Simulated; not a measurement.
```
CELL_PARAMETERS angstrom
      0.00000     6.64551     6.64551
      6.64526     0.00025     6.64526
      6.64551     6.64551     0.00000
ATOMIC_POSITIONS crystal
  Hg 0.99998 0.99991 0.00012
  Hg 0.99998 0.99991 0.49998
  Cd 0.00006 0.50004 0.99995
  Hg 0.99995 0.50015 0.49995
  Hg 0.50004 0.99987 0.00004
  Hg 0.50012 0.99991 0.49998
  Cd 0.49995 0.50004 0.99995
  Cd 0.49995 0.50004 0.50006
  Te 0.12461 0.12634 0.12453
  Te 0.12501 0.12498 0.62501
  Te 0.12592 0.62409 0.12406
  Te 0.12592 0.62409 0.62592
  Te 0.62453 0.12634 0.12453
  Te 0.62453 0.12634 0.62461
  Te 0.62538 0.62386 0.12538
  Te 0.62406 0.62409 0.62592
```

The mixing enthalpy is taken against the end members in the zinc blende type, relaxed in the same cell and mesh.

All values below come from PBE (plane waves to 420 eV, PAW). No spin–orbit coupling; with elements this heavy it can move edges by tenths of an eV. Its k-point mesh 4×4×4, Fermi–Dirac width 0.01 eV.

### Question
Give the composition and order of this alloy cell, and its volume, bond lengths, mixing enthalpy and gap.

### Answer
A 16-atom cell of (Cd,Hg)Te started in the zinc blende structure, site fractions Cd 0.375, Hg 0.625, short-range order -0.07 in the first shell of the mixed sites (0 is random, a negative value favours unlike neighbours), space group R3m at the end, an ordered arrangement that its symmetry holds.
| Property | Value |
|---|---|
| volume per atom | 36.68 Å³ |
| Hg–Te bonds | 2.882 Å on average, from 2.878 to 2.885 (20) |
| Cd–Te bonds | 2.871 Å on average, from 2.867 to 2.875 (12) |
| mixing enthalpy per site of the mixed sublattice | 6 meV |
| departure of the mean lattice parameter from Vegard's line | under 0.15 %, inside the noise of the relaxations |
| PBE gap over the mesh and listed points off it | closed or nearly so |
